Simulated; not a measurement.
Structure of amorphous Si₂₆O₃₆C₈ (periodic cell):

```yaml
crystal:
  lattice:
    - [10.26784, 0.00000, 0.00000]
    - [0.00000, 10.26784, 0.00000]
    - [0.00000, 0.00000, 10.26784]
  atoms:
    - { symbol: Si, position: [0.75923, 0.77639, 0.92546] }
    - { symbol: Si, position: [0.98114, 0.29283, 0.38940] }
    - { symbol: Si, position: [0.56712, 0.47397, 0.52559] }
    - { symbol: Si, position: [0.39984, 0.12607, 0.15029] }
    - { symbol: Si, position: [0.96644, 0.35681, 0.17520] }
    - { symbol: Si, position: [0.23404, 0.11984, 0.60446] }
    - { symbol: Si, position: [0.32486, 0.84396, 0.22186] }
    - { symbol: Si, position: [0.09265, 0.23226, 0.93411] }
    - { symbol: Si, position: [0.11008, 0.16223, 0.24652] }
    - { symbol: Si, position: [0.82978, 0.86696, 0.49663] }
    - { symbol: Si, position: [0.00995, 0.39798, 0.69526] }
    - { symbol: Si, position: [0.64451, 0.40732, 0.25061] }
    - { symbol: Si, position: [0.41283, 0.71674, 0.87182] }
    - { symbol: Si, position: [0.20343, 0.49819, 0.87495] }
    - { symbol: Si, position: [0.79623, 0.61903, 0.65527] }
    - { symbol: Si, position: [0.40093, 0.97973, 0.69919] }
    - { symbol: Si, position: [0.74534, 0.06297, 0.05135] }
    - { symbol: Si, position: [0.09437, 0.96821, 0.36876] }
    - { symbol: Si, position: [0.59356, 0.11948, 0.28509] }
    - { symbol: Si, position: [0.84092, 0.59191, 0.12441] }
    - { symbol: Si, position: [0.02279, 0.71880, 0.01157] }
    - { symbol: Si, position: [0.22571, 0.94344, 0.95180] }
    - { symbol: Si, position: [0.28015, 0.76285, 0.64437] }
    - { symbol: Si, position: [0.53710, 0.89348, 0.44151] }
    - { symbol: Si, position: [0.61973, 0.21682, 0.69308] }
    - { symbol: Si, position: [0.60422, 0.24561, 0.99261] }
    - { symbol: O, position: [0.87595, 0.74380, 0.58409] }
    - { symbol: O, position: [0.90408, 0.09381, 0.05502] }
    - { symbol: O, position: [0.34469, 0.56758, 0.86427] }
    - { symbol: O, position: [0.94670, 0.90841, 0.39774] }
    - { symbol: O, position: [0.71684, 0.53506, 0.54589] }
    - { symbol: O, position: [0.89890, 0.51145, 0.71780] }
    - { symbol: O, position: [0.79295, 0.01568, 0.57630] }
    - { symbol: O, position: [0.00131, 0.27428, 0.80416] }
    - { symbol: O, position: [0.68873, 0.83608, 0.43173] }
    - { symbol: O, position: [0.10814, 0.60130, 0.94969] }
    - { symbol: O, position: [0.19623, 0.35496, 0.95133] }
    - { symbol: O, position: [0.12463, 0.84577, 0.03196] }
    - { symbol: O, position: [0.89895, 0.45267, 0.06233] }
    - { symbol: O, position: [0.32857, 0.97059, 0.10338] }
    - { symbol: O, position: [0.55669, 0.05470, 0.42682] }
    - { symbol: O, position: [0.14947, 0.46836, 0.72696] }
    - { symbol: O, position: [0.60770, 0.37332, 0.09573] }
    - { symbol: O, position: [0.15526, 0.01196, 0.51034] }
    - { symbol: O, position: [0.67369, 0.25699, 0.30598] }
    - { symbol: O, position: [0.72055, 0.92762, 0.96650] }
    - { symbol: O, position: [0.51385, 0.09605, 0.72371] }
    - { symbol: O, position: [0.45797, 0.86094, 0.30459] }
    - { symbol: O, position: [0.27010, 0.19000, 0.21567] }
    - { symbol: O, position: [0.75897, 0.52319, 0.24828] }
    - { symbol: O, position: [0.47359, 0.60691, 0.54677] }
    - { symbol: O, position: [0.91886, 0.77460, 0.90330] }
    - { symbol: O, position: [0.44421, 0.72037, 0.03469] }
    - { symbol: O, position: [0.54336, 0.45809, 0.36235] }
    - { symbol: O, position: [0.31733, 0.57971, 0.15284] }
    - { symbol: O, position: [0.00026, 0.34781, 0.54141] }
    - { symbol: O, position: [0.45182, 0.18555, 0.01170] }
    - { symbol: O, position: [0.62922, 0.28989, 0.84124] }
    - { symbol: O, position: [0.19249, 0.85382, 0.30811] }
    - { symbol: O, position: [0.17081, 0.08952, 0.91126] }
    - { symbol: O, position: [0.72965, 0.67770, 0.05037] }
    - { symbol: O, position: [0.69353, 0.02603, 0.20105] }
    - { symbol: C, position: [0.32399, 0.86885, 0.82587] }
    - { symbol: C, position: [0.46828, 0.70437, 0.64356] }
    - { symbol: C, position: [0.45306, 0.84373, 0.58942] }
    - { symbol: C, position: [0.99783, 0.19266, 0.09449] }
    - { symbol: C, position: [0.76256, 0.06977, 0.68345] }
    - { symbol: C, position: [0.35673, 0.68807, 0.12989] }
    - { symbol: C, position: [0.68700, 0.69857, 0.77847] }
    - { symbol: C, position: [0.55539, 0.70857, 0.76047] }
```

Methods: PBE, scalar-relativistic without spin-orbit coupling; r2SCAN, scalar-relativistic without spin-orbit coupling; HSE06, scalar-relativistic without spin-orbit coupling. Neutral PBE cell, which sets geometry, pressure and energy: sampling: a 2×2×2 Γ-centred mesh; Fermi-Dirac width 0.02 eV; no spin polarisation. Exact exchange is cut at the faces of this 10 Å cell, which leaves hybrid gaps a finite-size error.

The cell was made by melting and quenching with the CHGNet potential and then relaxed with DFT. O atoms were pushed apart under 1.9 Å during the dynamics, to hinder bonds among them. The hot cell started wider than the set density and was brought back towards it in steps. It is the lowest in DFT energy of 2 quenches. It is a model cell: composition and starting density were chosen by hand, and all elements were melted together. No dispersion term was used. Its density started from a set value of 2.15 and ended at 2.15 g/cm³. Cooling (nominally 810 K/ps over its main leg) ran many orders faster than in experiment, which tends to leave more defects and strain. One small periodic cell is one sample of the glass; other quenches scatter about these values. The volume was held where the preparation left it.

Problem. Give the pressure, the energy against reference phases and the spacing of the highest filled and lowest empty levels.

Solution. 
The pressure on a 2×2×2 Γ-centred mesh is -2.87 GPa, the largest force and stress component on that mesh (the relaxation ran on the zone centre alone) is 0.11 eV/Å and 4.4 GPa and the energy relative to alpha cristobalite + 6H silicon carbide (lowest mix at this level among the phases computed, not always the ambient ones) is 0.565 eV/atom. The level gap on a 2×2×2 Γ-centred mesh (PBE) is 1.05 eV and the level gap at the zone centre (PBE) is 1.18 eV. The level spacing at the Fermi energy at the zone centre (r2SCAN, a state with unpaired spins) comes out as 1.47 eV, the level gap at the zone centre (HSE06) is 2.22 eV and the distance between the nearest levels spread over more than a fifth of the atoms or a third of the atoms of their main element (six at least) (PBE, zone centre) comes out as 1.83 eV.

Problem. At PBE and the zone centre, how localised are the states just below and above the Fermi level (participation number: the atoms over which a state spreads)?

Solution. The highest filled state is spread over 6.7 atoms' worth, largest on C67, with weights by element (charge in smoothed Voronoi cells) Si 0.41, C 0.32, O 0.27. The lowest empty state is spread over 3.5 atoms' worth, largest on C67, with weights by element (charge in smoothed Voronoi cells) C 0.51, O 0.29, Si 0.21.

At PBE the levels at the empty edge of the gap are localised (band-tail or defect states), and the nearest spread-out levels lie 1.8 eV apart at the zone centre.

Neighbours within Si-Si 2.60 Å, Si-O 2.04 Å, Si-C 2.19 Å, O-O 1.58 Å, O-C 1.64 Å, C-C 1.78 Å count as bonded. Two cations that share two anions don't count as bonded, nor two that share one unless they lie closer than Si-Si 2.38 Å, Si-C 2.00 Å, C-C 1.63 Å.

Added carriers, by PBE, scalar-relativistic without spin-orbit coupling on the zone centre alone. Charged cells keep the cell fixed and stand in a uniform background, with no image correction, at a width of 0.01 eV; where the count is odd the moment is locked at 1 μB, unless the neutral cell bore moments. Each starts from the undistorted neutral geometry alone. PBE's self-interaction favours spread-out carriers, so it can miss traps that a hybrid finds.

Problem. What happens at PBE when the cell takes an extra electron and the atoms relax?

Solution. Relaxation lowers the charged cell by 0.67 eV. The largest moves are Si25 0.52 Å, O33 0.49 Å, O47 0.40 Å, O51 0.37 Å. The level that holds the added charge spreads over 4.7 atoms' worth, most on Si3 (weight 0.43): a localised (trapped) carrier, which neighbours of that atom can share. No bond crosses its cut-off with a change of over 0.15 Å. Made neutral again at that geometry, the cell lies +0.87 eV from the neutral start (a closed shell was imposed there, with levels 0.06 eV apart, so this is an upper bound).

Problem. What happens at PBE when the cell takes a hole and the atoms relax?

Solution. Relaxation lowers the charged cell by 0.35 eV. The largest moves are C67 0.24 Å, Si25 0.20 Å, O33 0.12 Å, O58 0.11 Å. The level that was emptied spreads over 5.3 atoms' worth, most on C67 (weight 0.34): a localised (trapped) carrier, which neighbours of that atom can share. No bond crosses its cut-off with a change of over 0.15 Å. Made neutral again at that geometry, the cell lies +0.57 eV from the neutral start (a closed shell was imposed there, with levels 0.44 eV apart, so this is an upper bound).

A PBE run started with 1 μB on atoms that lack a bond or may hold spare charge lost its moments; other starts weren't tried.
